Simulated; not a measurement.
Levels about the gap of amorphous zirconia (Zr₁₆O₃₂) (48 atoms in a cell of 612 Å³, 5.35 g/cm³; zone centre alone, so wide bands show as single levels with stretches between that a denser mesh fills), at the geometry that PBE relaxed, where it gives -0.1 GPa on a denser mesh. Exact exchange is cut at the faces of this small cell, which leaves a finite-size error. The participation number counts the atoms over which a state spreads; weights are charges in smoothed Voronoi cells. The levels come from a single point, so bond lengths are those of that geometry. Method of the levels: HSE06, scalar-relativistic without spin-orbit coupling. Sampling: the zone centre alone; Fermi-Dirac width 0.02 eV; no spin polarisation. At PBE the levels at the filled edge of the gap are localised (band-tail or defect states).

A CHGNet melt-quench gave the starting glass, which DFT then relaxed. O atoms were pushed apart under 1.9 Å during the dynamics, to hinder bonds among them. It is the lowest in DFT energy of 2 quenches. It is a model cell: composition and starting density were chosen by hand, and all elements were melted together. No dispersion term was used. Its density started from a set value of 4.99 and ended at 5.35 g/cm³. Cooling (nominally 480 K/ps over its main leg) ran many orders faster than in experiment, which tends to leave more defects and strain. A cell of this size samples the disorder only roughly. The volume was free in the relaxation, at fixed shape. Stress components on the final sampling reach 3.7 GPa.

```json
[
 {"E - E(highest filled), eV": "-0.49", "filling": "filled", "participation number": "16.9", "largest on": "O, 3 neighbours", "weight O": "0.94", "weight Zr": "0.06"},
 {"E - E(highest filled), eV": "-0.32", "filling": "filled", "participation number": "20.0", "largest on": "O, 3 neighbours", "weight O": "0.94", "weight Zr": "0.06"},
 {"E - E(highest filled), eV": "-0.30", "filling": "filled", "participation number": "19.2", "largest on": "O, 3 neighbours", "weight O": "0.95", "weight Zr": "0.05"},
 {"E - E(highest filled), eV": "-0.22", "filling": "filled", "participation number": "19.2", "largest on": "O, 3 neighbours", "weight O": "0.95", "weight Zr": "0.05"},
 {"E - E(highest filled), eV": "-0.18", "filling": "filled", "participation number": "15.0", "largest on": "O, 3 neighbours", "weight O": "0.96", "weight Zr": "0.04"},
 {"E - E(highest filled), eV": "-0.10", "filling": "filled", "participation number": "15.9", "largest on": "O, 3 neighbours", "weight O": "0.95", "weight Zr": "0.05"},
 {"E - E(highest filled), eV": "0.00", "filling": "filled", "participation number": "9.0", "largest on": "O, 3 neighbours", "weight O": "0.95", "weight Zr": "0.05"},
 {"E - E(highest filled), eV": "5.28", "filling": "empty", "participation number": "19.0", "largest on": "Zr, 7 neighbours", "weight O": "0.36", "weight Zr": "0.64"},
 {"E - E(highest filled), eV": "5.36", "filling": "empty", "participation number": "16.9", "largest on": "Zr, 7 neighbours", "weight O": "0.33", "weight Zr": "0.67"},
 {"E - E(highest filled), eV": "5.45", "filling": "empty", "participation number": "24.5", "largest on": "Zr, 6 neighbours", "weight O": "0.35", "weight Zr": "0.65"},
 {"E - E(highest filled), eV": "5.54", "filling": "empty", "participation number": "20.1", "largest on": "Zr, 7 neighbours", "weight O": "0.34", "weight Zr": "0.66"},
 {"E - E(highest filled), eV": "5.69", "filling": "empty", "participation number": "16.0", "largest on": "Zr, 7 neighbours", "weight O": "0.35", "weight Zr": "0.65"},
 {"E - E(highest filled), eV": "5.74", "filling": "empty", "participation number": "19.7", "largest on": "Zr, 7 neighbours", "weight O": "0.32", "weight Zr": "0.68"},
 {"E - E(highest filled), eV": "5.79", "filling": "empty", "participation number": "19.7", "largest on": "Zr, 7 neighbours", "weight O": "0.32", "weight Zr": "0.68"}
]
```

Most localised among these is the filled level at +0.00 eV, which spreads over about 9 atoms and is largest on an O atom with 3 neighbours (Zr 2.09 Å, Zr 2.15 Å, Zr 2.28 Å).
